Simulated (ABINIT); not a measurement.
Input and output of a self-consistent single point for Na₂Se (Fm-3m, 3 atoms in the cell) (ABINIT).

Method of the run: LDA (PW92), norm-conserving pseudopotentials (PseudoDojo nc-sr-04 LDA standard) (plane waves; ABINIT).

```xyz
3
Lattice="0.0000 3.3798 3.3798 3.3798 0.0000 3.3798 3.3798 3.3798 0.0000" Properties=species:S:1:pos:R:3 pbc="T T T"
Na     1.6899     1.6899     1.6899
Na     5.0697     5.0697     5.0697
Se     0.0000     0.0000     0.0000
```

Reference input (self-consistent single point, DFT, PBEsol, plane waves, norm-conserving pseudopotentials (PseudoDojo nc-sr-04 PBEsol standard)): pseudos = [Na.upf, Se.upf]; ecut = 44 Ha; occopt = 3; tsmear = 0.00183747 Ha; ngkpt = 7 7 7; nshiftk = 1; shiftk = 0 0 0; potentials = PseudoDojo nc-sr-04 PBEsol standard; nband = 23; kptopt = 1; nstep = 80; toldfe = 1e-09 Ha. This run's input differs from it in these lines:

```diff
@@ -1,2 +1,2 @@
-# Na2Se, PseudoDojo nc-sr-04 PBEsol standard
+# Na2Se, PseudoDojo nc-sr-04 LDA standard
 pp_dirpath "./"
```

Its files differ too (potentials: PseudoDojo nc-sr-04 PBEsol standard → PseudoDojo nc-sr-04 LDA standard).

Output (repeated stretches shortened):

```
--- !BeginCycle
solver: {iscf: 7, nstep: 80, nline: 4, wfoptalg: 0, }
tolerances: {toldfe: 1.00E-09, }
...

     iter   Etot(hartree)      deltaE(h)  residm     vres2
 ETOT  1  -211.43389125610    -2.114E+02 1.512E+00 1.566E+02
 ETOT  2  -212.51813545937    -1.084E+00 1.300E-02 5.421E+01
 ETOT  3  -212.52804723502    -9.912E-03 3.350E-03 9.376E-01
 ETOT  4  -212.52810308859    -5.585E-05 1.185E-03 7.129E-02
 ETOT  5  -212.52811106623    -7.978E-06 6.410E-04 8.136E-03
   [... 2 lines left out ...]
 ETOT  8  -212.52811133136    -1.867E-07 9.276E-04 1.355E-05
 ETOT  9  -212.52811133309    -1.729E-09 2.013E-04 5.133E-09
 ETOT 10  -212.52811133309    -7.049E-12 3.447E-04 2.861E-11
 ETOT 11  -212.52811133309     7.162E-12 6.856E-05 1.271E-12
 At SCF step   11, etot is converged :
  for the second time, diff in etot=  7.162E-12 < toldfe=  1.000E-09

 Cartesian components of stress tensor (hartree/bohr^3)
  sigma(1 1)=  4.44948092E-05  sigma(3 2)=  0.00000000E+00
  sigma(2 2)=  4.44948092E-05  sigma(3 1)=  0.00000000E+00
  sigma(3 3)=  4.44948092E-05  sigma(2 1)=  0.00000000E+00

 ----iterations are completed or convergence reached----

 reduced coordinates (array xred) for    3 atoms
       0.250000000000      0.250000000000      0.250000000000
       0.750000000000      0.750000000000      0.750000000000
       0.000000000000      0.000000000000      0.000000000000
 cartesian forces (eV/Angstrom) at end:
    1     -0.00000000000000     0.00000000000000    -0.00000000000000
    2      0.00000000000000    -0.00000000000000     0.00000000000000
   [... lines left out ...]
 Fermi (or HOMO) energy (eV) =   1.25409   Average Vxc (eV)=  -8.34884
   [... lines left out ...]
total_energy        : -2.12528111333085E+02
total_energy_eV     : -5.78318401852540E+03
band_energy         : -3.45919990893137E+01
...

-Cartesian components of stress tensor (GPa)         [Pressure= -1.3091E+00 GPa]
- sigma(1 1)=  1.30908226E+00  sigma(3 2)=  0.00000000E+00
- sigma(2 2)=  1.30908226E+00  sigma(3 1)=  0.00000000E+00
- sigma(3 3)=  1.30908226E+00  sigma(2 1)=  0.00000000E+00

 Calculation completed.
```

The run converged in 11 iterations. Against the reference run the pressure goes from 0.15 to -1.31 GPa and the gap on the mesh goes from 2.011 to 1.889 eV.

The starting cell comes from a database of computed structures (which also holds hypothetical and non-ambient phases and stackings), without a prior relaxation at this level.

Cost on one core of a shared machine: roughly 2 min.
